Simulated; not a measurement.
Base system: Al₂Pt (space group Fm-3m, No. 225; a = 5.947 Å; relaxed with 0.1 eV smearing). Axes: x, y, z lie along the cube axes.

All numbers come from PBE (plane waves to 420 eV, PAW, no spin-orbit coupling).

Strains are applied to the cell and any free atomic positions relax; under biaxial strain the out-of-plane vector relaxes too.

One change was made to it. Results:

The energy grows by 0.4 meV/atom; the shortest interatomic distance shrinks by 0.002 Å (2.575 Å → 2.573 Å).

Name the change that was made.
A) biaxial strain −2.50 %, plane normal [111], relaxed out of plane
B) biaxial strain +1.67 %, plane normal [111], relaxed out of plane
C) biaxial strain +0.42 %, plane normal [111], relaxed out of plane

C, biaxial strain +0.42 %, plane normal [111], relaxed out of plane. For comparison, the energy relative to the base in the other runs: biaxial strain −2.50 %, plane normal [111], relaxed out of plane gives +13 meV/atom; biaxial strain +1.67 %, plane normal [111], relaxed out of plane gives +5.7 meV/atom.

Stability against distortions was not tested. The final runs are not spin-polarised.

The program is a code for electronic structure.
